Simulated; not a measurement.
```xyz
5
Lattice="2.7523 1.5890 2.2711 -2.7523 1.5890 2.2711 0.0000 -3.1780 2.2711" Properties=species:S:1:pos:R:3 pbc="T T T"
Pb     0.0000     0.0000     0.1866
Ti     0.0000     0.0000     3.4786
O      1.3978     0.8070     4.3949
O      0.0000    -1.6140     4.3949
O     -1.3978     0.8070     4.3949
```

The cell was generated from a structure type, relaxed within its symmetry, and need not be the phase found at ambient conditions. Spin-orbit coupling is not included. Pb is the large-site (A) cation and Ti the one bonded closest to the anions (B).

Question: Give the diagonal Born effective charges atom by atom and the electronic dielectric tensor from linear response, LDA functional, plane-wave PAW.

Answer: 
```json
[
 {"atom": "Pb1", "Z*xx": "3.86", "Z*yy": "3.86", "Z*zz": "3.61"},
 {"atom": "Ti2", "Z*xx": "6.63", "Z*yy": "6.63", "Z*zz": "5.52"},
 {"atom": "O3", "Z*xx": "-4.10", "Z*yy": "-2.90", "Z*zz": "-3.04"},
 {"atom": "O4", "Z*xx": "-2.29", "Z*yy": "-4.71", "Z*zz": "-3.04"},
 {"atom": "O5", "Z*xx": "-4.10", "Z*yy": "-2.90", "Z*zz": "-3.04"}
]
```

ε∞ diagonal: 8.0, 8.0, 7.2. The program warned that the k mesh resolves the field response only roughly, so the permittivities are not converged. Away from Γ the polar cell without biaxial strain shows no imaginary mode on a 2×2×2 mesh.
